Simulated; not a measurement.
Consider a 16-atom cell of (Zn,Cd)Se started in the zinc blende structure, site fractions Zn 0.625, Cd 0.375, short-range order -0.24 in the first shell of the mixed sites (0 is random, a negative value favours unlike neighbours), space group I-4m2 at the end, an ordered arrangement that its symmetry holds. Its start:

```
CELL_PARAMETERS angstrom
      0.00000     5.91749     5.91749
      5.92066     0.00000     5.91749
      5.92066     5.91749     0.00000
ATOMIC_POSITIONS crystal
  Cd 0.99791 0.00209 0.00209
  Zn 0.99962 0.00038 0.49962
  Zn 0.99962 0.49962 0.00038
  Cd 0.00000 0.50000 0.50000
  Zn 0.50000 0.00000 0.00000
  Zn 0.50038 0.00038 0.49962
  Zn 0.50038 0.49962 0.00038
  Cd 0.50209 0.49791 0.49791
  Se 0.13156 0.13076 0.13076
  Se 0.13818 0.11169 0.61196
  Se 0.13818 0.61196 0.11169
  Se 0.11196 0.63818 0.63818
  Se 0.60693 0.13076 0.13076
  Se 0.63076 0.10693 0.63156
  Se 0.63076 0.63156 0.10693
  Se 0.61169 0.63818 0.63818
```

The mixing enthalpy is taken against the end members in the zinc blende type (which need not be the stable form of CdSe), relaxed in the same cell and mesh.

The numbers are results of PBE (plane waves to 420 eV, PAW), not measurements. Spin–orbit coupling is left out; PBE gaps are too small against experiment. Its k-point mesh 4×4×4, Fermi–Dirac width 0.01 eV.

```tsv
end member	weight	volume per atom (Å³)	PBE gap (eV)
ZnSe	0.625	23.56	1.15
CdSe	0.375	29.73	0.49
```

Q: Predict the alloy's volume, bond lengths, mixing enthalpy and gap.

A: 
| Property | Result |
|---|---|
| volume per atom | 25.77 Å³ |
| Se–Zn bonds | 2.506 Å on average, from 2.483 to 2.524 (20) |
| Cd–Se bonds | 2.650 Å on average, from 2.640 to 2.660 (12) |
| mixing enthalpy per site of the mixed sublattice | 33 meV |
| departure of the mean lattice parameter from Vegard's line | under 0.15 %, inside the noise of the relaxations |
| PBE gap over the mesh and listed points off it | 0.78 eV |
| gap bowing from this cell (PBE) | 0.5 eV |
